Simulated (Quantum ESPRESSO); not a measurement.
**Parameter sweep on Si₃Au₁₀ (I-43m, 26 atoms in the cell)**

```xyz
26
Lattice="-4.9893 4.9893 4.9893 4.9893 -4.9893 4.9893 4.9893 4.9893 -4.9893" Properties=species:S:1:pos:R:3 pbc="T T T"
Si     0.0000     0.0000     6.9589
Si     0.0000     0.0000     3.0197
Si     6.9589     0.0000     0.0000
Si     3.0197     0.0000     0.0000
Si     0.0000     6.9589     0.0000
Si     0.0000     3.0197     0.0000
Au     1.4641     4.5770     1.4641
Au    -0.4123     3.5253     3.5253
Au    -1.4641     5.4016     1.4641
Au     5.4016     1.4641    -1.4641
Au     1.4641     5.4016    -1.4641
Au     4.5770     1.4641     1.4641
Au     3.5253    -0.4123     3.5253
Au     5.4016    -1.4641     1.4641
Au     1.4641     1.4641     4.5770
Au     1.4641    -1.4641     5.4016
Au    -1.4641     1.4641     5.4016
Au     3.5253     3.5253    -0.4123
Au     3.4570     3.4570     3.4570
Au    -1.5323     1.5323     1.5323
Au     1.5323     1.5323    -1.5323
Au     1.5323    -1.5323     1.5323
Au     1.6084     1.6084     1.6084
Au    -3.3810     3.3810     3.3810
Au     3.3810     3.3810    -3.3810
Au     3.3810    -3.3810     3.3810
```

Base run A: PBEsol, GBRV 1.5 ultrasoft (PBESOL) pseudopotentials (Quantum ESPRESSO), self-consistent single point.

Its settings: ecutwfc = 40 Ry; ecutrho = 320 Ry; occupations = smearing; smearing = cold; degauss = 0.0073499 Ry; potentials = {Si: si_pbesol_v1.uspp.F.UPF, Au: au_pbesol_v1.uspp.F.UPF}; K_POINTS = automatic 3 3 3 0 0 0; conv_thr = 1e-10 Ry; mixing_beta = 0.7.

The starting cell comes from a database of computed structures (which also holds hypothetical and non-ambient phases and stackings), without a prior relaxation at this level. Its lattice was rescaled by a random factor within 2.5 % of one. In the base run, with a pressure of about -13 GPa the cell is away from its equilibrium volume at this level.

ΔF is the free energy per atom less that of run A. 

Run A gave: pressure (GPa) -12.93; largest force (eV/Å) 0.212; TS (meV/atom) 0.0.

Runs:
- B: degauss = 0.000146997 Ry
- C: degauss = 0.000734986 Ry
- D: degauss = 0.0018375 Ry
- E: degauss = 0.0036749 Ry
- F: degauss = 0.011025 Ry
- G: degauss = 0.0147 Ry
- H: degauss = 0.02205 Ry
- I: degauss = 0.036749 Ry
- J: degauss = 0.058799 Ry

Problem. What does run J change against A?

Solution. The free energy goes up by 10.6 meV/atom, the pressure goes from -12.93 to -13.17 GPa and the largest force goes from 0.212 to 0.282 eV/Å.

Problem. What does run F change against A?

Solution. The free energy stays essentially unchanged (within 1 meV/atom), the pressure moves little (-12.93 to -12.97 GPa) and the largest force goes from 0.212 to 0.222 eV/Å.

Problem. What does run H change against A?

Solution. The free energy hardly moves (within 1 meV/atom), the pressure goes from -12.93 to -13.18 GPa and the largest force goes from 0.212 to 0.256 eV/Å.

```tsv
run	ΔF (meV/atom)	pressure (GPa)	largest force (eV/Å)	TS (meV/atom)
A	0.00	-12.93	0.212	0.0
B	0.11	-12.93	0.213	0.0
C	0.08	-12.93	0.213	0.0
D	0.02	-12.93	0.213	0.1
E	-0.06	-12.93	0.212	0.1
F	-0.09	-12.97	0.222	0.5
G	-0.24	-13.05	0.236	0.4
H	-0.02	-13.18	0.256	-2.1
I	3.2	-13.26	0.276	-12.1
J	10.6	-13.17	0.282	-19.2
```
